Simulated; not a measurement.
Take PtS (space group P4_2/mmc, No. 131; a = 3.4750 Å, c = 6.0674 Å) as the base. Axes: x, y, z lie along a, b, c of the conventional cell.

The values are results of PBEsol/PAW, no spin-orbit coupling, not measurements.

Strains are applied to the cell and any free atomic positions relax; under biaxial strain the out-of-plane vector relaxes too.

One change was made to it. Results:

```csv
quantity,base,after
electron mass,"0.82 mₑ along c, 1.4 mₑ across (at M)","1.4 mₑ along x, 1.5 mₑ along y, 0.81 mₑ along z (at M)"
"pressure (mean of the normal stresses, compression positive)",0.00 GPa,1.39 GPa
```

Problem. Which of these changes matches the shifts?
A) biaxial strain +0.26 %, plane normal [001], relaxed out of plane
B) uniaxial strain ε_yy = −0.98 %
C) uniaxial strain ε_yy = −4.76 %

Solution. B, uniaxial strain ε_yy = −0.98 %. For comparison, the electron mass in the other runs: uniaxial strain ε_yy = −4.76 % gives 0.34 mₑ along x, 0.48 mₑ along y, 0.24 mₑ along z (off the special points); biaxial strain +0.26 %, plane normal [001], relaxed out of plane gives 0.83 mₑ out of plane, 1.3 mₑ in plane (at M).

With Pt present, leaving out spin-orbit coupling can change the band edges. The levels and masses belong to the bands next to the band gap. Effective masses come from finite differences of ±0.01 Å⁻¹. Whether these cells are dynamically stable was not tested. k-point labels follow each cell's own Brillouin zone.
